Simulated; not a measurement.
```yaml
crystal:
  lattice:
    - [6.93888, 0.00000, 0.00000]
    - [0.00000, 5.96273, 0.00000]
    - [0.00000, 0.00000, 5.53489]
  atoms:
    - { symbol: Sn, position: [0.99925, 0.33306, 0.99877] }
    - { symbol: Mg, position: [0.50042, 0.33354, 0.99595] }
    - { symbol: Mg, position: [0.24958, 0.83354, 0.99595] }
    - { symbol: Sn, position: [0.75075, 0.83306, 0.99877] }
    - { symbol: Sn, position: [0.25075, 0.16694, 0.49877] }
    - { symbol: Mg, position: [0.74958, 0.16646, 0.49595] }
    - { symbol: Sn, position: [0.49925, 0.66694, 0.49877] }
    - { symbol: Mg, position: [0.00042, 0.66646, 0.49595] }
    - { symbol: N, position: [0.00245, 0.32921, 0.37789] }
    - { symbol: N, position: [0.49805, 0.33498, 0.37939] }
    - { symbol: N, position: [0.25195, 0.83498, 0.37939] }
    - { symbol: N, position: [0.74755, 0.82921, 0.37789] }
    - { symbol: N, position: [0.24755, 0.17079, 0.87789] }
    - { symbol: N, position: [0.75195, 0.16502, 0.87939] }
    - { symbol: N, position: [0.50245, 0.67079, 0.87789] }
    - { symbol: N, position: [0.99805, 0.66502, 0.87939] }
```

Levels used, each named beside its values: PBE (plane waves to 420 eV, PAW); HSE06 (plane waves to 420 eV, PAW). Geometries and values that name no level are of the first. Spin–orbit coupling is left out. Its k-point mesh 3×4×4, Fermi–Dirac width 0.01 eV. HSE06 ran on meshes of its own (2×3×3); its edges and gaps are taken over the mesh and over extra points off it, mostly where PBE has its edges.

Give the composition and order of this alloy cell, and its volume, bond lengths and gap.

A 16-atom cell of (Mg,Sn)N started in the wurtzite structure, site fractions Mg 0.500, Sn 0.500, short-range order -0.33 among the nearest mixed sites (0 is random, a negative value favours unlike neighbours), space group Pna2_1 at the end, an ordered arrangement that its symmetry holds.
- volume per atom = 14.31 Å³
- N–Sn bonds (within 1.22 times the sum of covalent radii) = 2.091 Å on average, from 2.086 to 2.099 (16)
- Mg–N bonds (within 1.22 times the sum of covalent radii) = 2.115 Å on average, from 2.109 to 2.122 (16)
- PBE gap over the mesh and listed points off it = 1.07 eV
- HSE06 gap (2×3×3 mesh) = 2.13 eV
